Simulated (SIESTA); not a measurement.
Checking a run of SIESTA on MnV2O6 (C2/m, 9 atoms in the cell). The aim is a self-consistent single point with DFT, LDA PW92, numerical atomic orbitals DZP, PseudoDojo LDA standard norm-conserving potentials (rewritten from UPF to PSML).

Cell that was meant: a = 4.9695 Å, b = 4.9695 Å, c = 6.7630 Å, α = 111.09°, β = 111.09°, γ = 41.67°.

Part of the input:

```
XC.authors                   PW92
PAO.BasisSize                DZP
PAO.EnergyShift              0.01 Ry
PAO.SplitNorm                0.001
PAO.SplitTailNorm            false
MeshCutoff                   350 Ry
%block kgrid.MonkhorstPack
    4   0   0  0.0
```

Log, with long lists cut:

```
reinit: Reading from file input.fdf

reinit: System Name: MnV2O6
reinit: System Label: siesta

NOTE on units for spin output:
   [... lines left out ...]
       -2.603348    0.000000    6.241855

outcell: Cell vector modules (Ang)   :    4.969450    4.969450    6.763000
outcell: Cell angles (23,13,12) (deg):    111.0860    111.0860     41.6694
outcell: Cell volume (Ang**3)        :    102.4807
new_DM -- step:     1
Initializing Density Matrix...

Attempting to read DM from file... Failed...
DM filled with atomic data (user-defined):

InitMesh: MESH = 50 x 50 x 90 = 225000
InitMesh: Mesh cutoff (required, used) =   350.000   376.024 Ry

stepf: Fermi-Dirac step function
        iscf     Eharris(eV)        E_KS(eV)     FreeEng(eV)     dDmax    Ef(eV) dHmax(eV)
   scf:    1    -9530.720766    -9624.292266    -9624.448410 19.237599 -2.481739 34.126581
     spin moment: {S} , |S| = {        0.0        0.0    4.99998 }     4.99998
   scf:    2    -9658.503772    -9650.930103    -9650.933843  3.210362 -3.720007 17.158394
     spin moment: {S} , |S| = {        0.0        0.0    4.99998 }     4.99998
   scf:    3    -9672.932928    -9664.577240    -9664.609014  0.959739 -4.278691  9.033311
   [... lines left out ...]
     spin moment: {S} , |S| = {        0.0        0.0    4.99070 }     4.99070
   scf:   24    -9670.973026    -9670.973027    -9670.979296  0.000104 -5.248744  0.000397
     spin moment: {S} , |S| = {        0.0        0.0    4.99070 }     4.99070
   scf:   25    -9670.973028    -9670.973027    -9670.979296  0.000164 -5.248671  0.000099
     spin moment: {S} , |S| = {        0.0        0.0    4.99070 }     4.99070
   scf:   26    -9670.973028    -9670.973028    -9670.979296  0.000026 -5.248668  0.000033
     spin moment: {S} , |S| = {        0.0        0.0    4.99070 }     4.99070
SCF Convergence by DM+H criterion
max |DM_out - DM_in|         :     0.0000262444
max |H_out - H_in|      (eV) :     0.0000328472
SCF cycle converged after 26 iterations

Using DM_out to compute the final energy and forces

siesta: E_KS(eV) =            -9670.9730

siesta: E_KS - E_eggbox =     -9670.9730

siesta: Atomic forces (eV/Ang):
     1   -0.000000   -0.000000   -0.000000
     2   -0.408102   -0.000000    0.632147
     3    0.408102    0.000000   -0.632147
     4   -0.767422    0.000000   -0.594380
     5    0.767423   -0.000000    0.594380
     6    1.074848   -0.000000   -0.631396
     7   -1.074848    0.000000    0.631396
     8    0.121057   -0.000000   -0.009511
     9   -0.121057    0.000000    0.009511
   Tot    0.000000   -0.000000    0.000000
   [... lines left out ...]
siesta: FreeEng =     -9670.979296
siesta: Cell volume =        102.480695 Ang**3
siesta:         -84.23105709       -124.82852866  kBar
   [... lines left out ...]
     3     0.480102   12.519898    0.208331  V
     4    -0.255006    6.255006    0.006945  O
     5    -0.255006    6.255006    0.006945  O
     6    -0.221716    6.221716   -0.003087  O
     7    -0.221716    6.221716   -0.003087  O
     8    -0.295036    6.295036    0.013438  O
     9    -0.295036    6.295036    0.013438  O
 Total    -0.000000                4.990703
```

Q: Is anything amiss in this input, and did it matter?

A: The run is not sound. The fault is a split norm that is too small. The second zeta is cut where the first orbital's tail holds this norm, and too small a value may not be reachable. To fix it, use the usual split norm. The run converged in 26 iterations without an error; against the sound input the free energy rises by 18.7 meV/atom, the pressure goes from -9.11 to -8.42 GPa, the largest force goes from 1.024 to 1.247 eV/Å, the gap on the mesh moves little (0.594 to 0.588 eV) and the size of the net moment stays at 0.55 μB/atom. The full log also holds: “* WARNING: effective split_norm is quite small. Orbitals will be very similar.”.

The sound input it was made from differs as follows (other fixes are possible):
```diff
-PAO.SplitNorm                0.001
-PAO.SplitTailNorm            false
```

With that input, the run converged in 21 iterations: free energy E − TS -9671.1473 eV; top of the valence band (on the code's own zero) -5.59 eV; gap on the k-point mesh 0.59 eV; pressure -9.11 GPa; largest force (vector length) 1.024 eV/Å (DFT, LDA PW92, numerical atomic orbitals DZP, PseudoDojo LDA standard norm-conserving potentials (rewritten from UPF to PSML)).

On the sound input: the starting cell comes from a database of published, mostly measured structures (it also holds non-ambient and calculated ones), without a prior relaxation at this level. With one magnetic atom in the cell only a parallel order is possible. Values carry the incompleteness of an atom-centred basis. With a pressure of about -9 GPa the cell is away from its equilibrium volume at this level. Forces in this geometry exceed 1 eV/Å.
